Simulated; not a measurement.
# Response to strain in VN

Take VN in the rock salt structure (space group Fm-3m, No. 225; a = 4.1194 Å; ferromagnetic; relaxed with 0.1 eV smearing) as the base. Axes: x, y, z lie along the cube axes.

Strains are applied to the cell and any free atomic positions relax; under stress the whole cell relaxes.

Computed with r2SCAN (PAW, without spin-orbit coupling), earlier PAW set.

| change | pressure | largest site moment | magnetic state |
|---|---|---|---|
| base | 0.0 GPa | 0.67 μB | ferromagnetic |
| isotropic strain −1.30 % | 9.7 GPa | 0.00 μB | non-magnetic |
| isotropic strain −1.28 % | 9.4 GPa | 0.00 μB | non-magnetic |
| uniaxial strain ε_xx = −3.69 % | 10.2 GPa | 0.00 μB | non-magnetic |
| uniaxial strain ε_yy = +2.55 % | … | … | ferromagnetic |
| uniaxial strain ε_zz = −0.15 % | 0.3 GPa | 0.65 μB | ferromagnetic |
| tensor shear ε_xy = −1.48 % | 0.6 GPa | 0.71 μB | ferromagnetic |
| tensor shear ε_xz = −1.95 % | 0.9 GPa | 0.73 μB | ferromagnetic |
| tensor shear ε_yz = +3.35 % | 1.5 GPa | 0.75 μB | ferromagnetic |
| uniaxial stress, 8 GPa tension along z | – | 0.88 μB | ferromagnetic |

Q: Some entries are withheld; estimate them.

A: 
- uniaxial strain ε_yy = +2.55 %, pressure: -3.9 GPa
- uniaxial strain ε_yy = +2.55 %, largest site moment: 0.92 μB

The magnetic state is the one reached from the starting moments; real VN is a metal without magnetic order, so the ferromagnetism here is a result of r2SCAN. The moment also depends strongly on the settings: relaxed with 0.05 eV smearing on a 19×19×19 mesh, in place of 0.1 eV on 24×24×24, the unstrained crystal has only 0.30 μB on V. Stability under load was not tested beyond the relaxation. Seeded moments were not kept for isotropic strain −1.30 %, isotropic strain −1.28 % and uniaxial strain ε_xx = −3.69 %.
